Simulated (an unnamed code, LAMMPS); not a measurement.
# Random Si-Ge alloy, 4x4x4 cubic cells, lattice parameter by Vegard's rule

Cell 22.60 × 22.60 × 22.60 Å, Si197Ge315, 512 atoms. Prepared with LAMMPS with Tersoff's 1989 multicomponent potential (SiCGe.tersoff): minimisation of the atoms in this fixed cell, which is stretched for that potential (pressure -3.3 GPa). 

That structure was relaxed on with the unnamed code with PBE, support functions at accuracy medium on the grid of 370 eV. Basis: localised support functions (accuracy medium) on a full density matrix. k-points: zone centre alone; occupations: Fermi-Dirac, 0.020 eV; spin polarisation not allowed. No spin-orbit coupling.

### Question
What does DFT change in the classical structure?

### Answer
The energy falls by 0.7 meV an atom over 3 steps; atoms move by 0.017 Å root mean square, 0.03 Å at most.
| quantity | classical minimum | after DFT steps |
|---|---|---|
| 4-fold atoms (%) | 100.0 | 100.0 |
| spread of bond angles (°) | 0.9 | 1.3 |
